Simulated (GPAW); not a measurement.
A short convergence ladder for ZrO2 (Fm-3m, 3 atoms in the cell)

```xyz
3
Lattice="0.0000 2.5577 2.5577 2.5577 0.0000 2.5577 2.5577 2.5577 0.0000" Properties=species:S:1:pos:R:3 pbc="T T T"
Zr     0.0000     0.0000     0.0000
O      1.2789     1.2789     1.2789
O      3.8366     3.8366     3.8366
```

Base method: PBE, GPAW PAW datasets PBE (gpaw-data 1.0.1) (plane waves; GPAW 25.7.0).

Base settings: mode = pw; ecut = 900 eV; xc = PBE; kpts = 5 5 5; mesh shift (steps) = 0 0 0; occupations.name = fermi-dirac; occupations.width = 0.01 eV; nbands = -4; convergence.density = 1e-05 e/electron; convergence.bands = -2.

Core times come from one kind of shared machine, to one figure; runs under 30 s give none. Rows with equal relaxation steps did the same work, so the differences between their core times are timing noise, not a cost of the tighter threshold.

**The force threshold of a relaxation**

On ZrO2 (I4mm, 3 atoms in the cell): one atom moved by 0.15 angstrom.

In this ladder: optimizer = BFGS.

The mesh stays at the base's, so the ladder's end is converged at best in this setting alone.

Only quantities that move along the ladder and can be compared are tabulated.

```tsv
fmax	free energy less the last step's (meV/atom)	largest force left (eV/Å)	relaxation steps	core time / last (rough)
0.2 eV/Å	0.72	0.1321	2	0.3
0.1 eV/Å	0.02	0.0226	3	0.7
0.05 eV/Å	0.02	0.0226	3	0.5
0.03 eV/Å	0.02	0.0226	3	0.7
0.02 eV/Å	0.00	0.0017	4	0.5
0.01 eV/Å	0.00	0.0017	4	0.8
0.005 eV/Å	0.00	0.0017	4	0.7
0.002 eV/Å	0.00	0.0017	4	0.9
0.001 eV/Å	0.00	0.0007	12	1
```

Coarsest fmax that holds the free energy within 0.2 meV/atom of the last step, with all finer ones: 0.1 eV/Å; the step before is off by 0.72 meV/atom.

Coarsest fmax that holds the largest force left within 0.005 eV/Å of the last step, with all finer ones: 0.02 eV/Å; the step before is off by 0.022 eV/Å.

On the base run: the starting cell has typed, rounded lattice constants, without a prior relaxation at this level. Its lattice was rescaled by up to half a per cent.
